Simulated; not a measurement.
Take Fe in the bcc (W type) structure (space group Im-3m, No. 229; a = 2.787 Å; ferromagnetic; relaxed with 0.1 eV smearing) as the base. Axes: x, y, z lie along the cube axes.

All numbers come from PBEsol (PAW, no SOC).

Base values:

The magnetic state is ferromagnetic.

Modification: tensile biaxial strain of 0.24 % in the plane normal to [001], as in epitaxy on a mismatched substrate; the out-of-plane cell vector and the atoms relax.

Problem. What happens to the in-plane stress?

Solution. The mean in-plane stress (compression positive) amounts to -0.7 GPa.

Problem. Estimate the effect on the out-of-plane strain.

Solution. The out-of-plane strain comes out as -0.26 %.

Problem. Predict the new energy relative to the base.

Solution. The energy hardly moves.

Problem. Predict the new magnetic state.

Solution. The magnetic state is still ferromagnetic.

The magnetic state is the one reached from the starting moments; the real material's order can differ, and small cells can't hold many antiferromagnetic ones. Whether these cells are dynamically stable was not tested. The base started in Fmmm and relaxed to Im-3m at this level.
